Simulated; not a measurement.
Band offset of BeSe/ZnS (110) on BeSe by the potential line-up, from a (110) superlattice of 7 layers of BeSe and 7 of ZnS (both in the zinc blende type), in-plane lattice that of BeSe; the cell holds Be7Se7Zn7S7. Offsets are the edge of ZnS less that of BeSe.

Methods: PBE (plane waves to 420 eV, PAW); HSE06 (plane waves to 420 eV, PAW); HSE06 with spin-orbit coupling (plane waves to 420 eV, PAW). Geometries and values that name no level are of the first. Values not marked SOC have no spin–orbit coupling; PBE gaps are too small against experiment. Its k-point mesh 7×5×1, Fermi–Dirac width 0.01 eV. HSE06 ran on meshes of its own (6×4×6, 6×4×5, 5×3×1); its edges and gaps are taken over the mesh and over extra points off it, mostly where PBE has its edges.

```tsv
quantity (eV)	BeSe	ZnS
valence edge over the bulk's mean potential (HSE06)	1.231	2.255
conduction edge over the same (HSE06)	4.740	5.410
```

In the superlattice the mean electrostatic potential energy in ZnS lies -1.188 eV against that in BeSe (PBE).

Question: Work out the offsets.

Answer: Valence: 2.255 − (1.231) + (-1.188) = -0.16 eV. Conduction: 5.410 − (4.740) + (-1.188) = -0.52 eV.
